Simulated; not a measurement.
## A constructed model of the (110) surface of bcc V, a layer of Ga in place of the second plane (bottom of the slab: a bare face, its two planes held)

Method: PBE (plane waves to 420 eV, PAW).

Slab: 6 atoms, 10.2 Å thick at the start (thin: gaps and levels are the slab's own); k 15x15x1, smearing 0.1 eV, dipole-corrected; 2 atoms held, the rest relaxed; held to the start's symmetry, so lower structures may exist; no spin, no spin-orbit, no U. It is one candidate, not shown to be the stable structure of the face.

- work function of the top face: 5.19 eV
- energy released by relaxation: 0.35 eV
- cost: very roughly 5 core-minutes
